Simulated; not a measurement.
Start of a relaxation of Pt 7H (hcchhch) (a stacking that need not occur in nature):

```
CELL_PARAMETERS angstrom
      2.80734     0.00000     0.00000
     -1.40367     2.43123     0.00000
      0.00000     0.00000    16.04529
ATOMIC_POSITIONS crystal
  Pt 0.00000 0.00000 0.00000
  Pt 0.66667 0.33333 0.14286
  Pt 0.33333 0.66667 0.28571
  Pt 0.00000 0.00000 0.42857
  Pt 0.33333 0.66667 0.57143
  Pt 0.00000 0.00000 0.71429
  Pt 0.66667 0.33333 0.85714
```

Method: PBE (plane waves to 420 eV, PAW). No spin–orbit coupling. Its k-point mesh 21×21×3, Fermi–Dirac width 0.05 eV.

Held fixed: nothing of the cell; free forces relaxed under 0.01 eV/Å.

**Question.** What does it relax into, and how much energy is released?

**Answer.** The energy falls by 0.033 eV, and the end has space group P-3m1, which the start had and the run cannot lower.

```
CELL_PARAMETERS angstrom
      2.78334     0.00000     0.00000
     -1.39167     2.41045     0.00000
      0.00000     0.00000    16.38118
ATOMIC_POSITIONS crystal
  Pt 0.00000 0.00000 0.00123
  Pt 0.66667 0.33333 0.14388
  Pt 0.33333 0.66667 0.28469
  Pt 0.00000 0.00000 0.42734
  Pt 0.33333 0.66667 0.57173
  Pt 0.00000 0.00000 0.71429
  Pt 0.66667 0.33333 0.85684
```
